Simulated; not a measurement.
MgO under load (space group I4/mmm), r2SCAN, rigid bands. Condition of this run: biaxial stress in (001) of -3 GPa (compression positive) (the target of the relaxation). Band gap 5.47 eV, N_c = 5.57e18 cm⁻³ and N_v = 2.13e20 cm⁻³ at 300 K, conductivity masses along y (a = (0.00, 2.13, 2.09) Å; b = (2.13, 0.00, 2.09) Å; c = (2.13, 2.13, 0.00) Å) of 0.364 mₑ (electrons) and 2.28 mₑ (holes). Take k_BT = 0.02585 eV.

### Question
A film of it is 2 nm thick, with its normal along the direction named. Estimate the confinement energies in an infinite well.

### Answer
ħ²π²/(2m t²) = 0.376 eV·nm²/(m/mₑ × t²) gives 258 meV for electrons and 41.2 meV for holes, so the gap would widen to about 5.77 eV. Finite barriers and nonparabolic bands lower this, and with several valleys or bands the heaviest mass along the normal sets the lowest level, not this average.

### Question
Find the intrinsic carrier density and the intrinsic Fermi level.

### Answer
n_i = √(N_c N_v) exp(−E_g/2k_BT) = 3.44e19 × exp(−105.79) = 3.9e-27 cm⁻³. The level lies (k_BT/2) ln(N_v/N_c) = 47 meV from mid-gap (positive towards the conduction band). Each 0.1 eV added to the gap lowers n_i by a factor of 6.9.

### Question
What thermal injection velocity √(2k_BT/πm) limits a ballistic channel along the direction named?

### Answer
8.92e6 cm/s for electrons and 3.56e6 cm/s for holes, a ratio of √(m_h/m_e) = 2.50, for dilute carriers.

Rigid bands with the computed gap; masses take one relaxation time for all states. Spin-orbit coupling is left out. Geometry: cell and atoms relaxed with PBEsol.
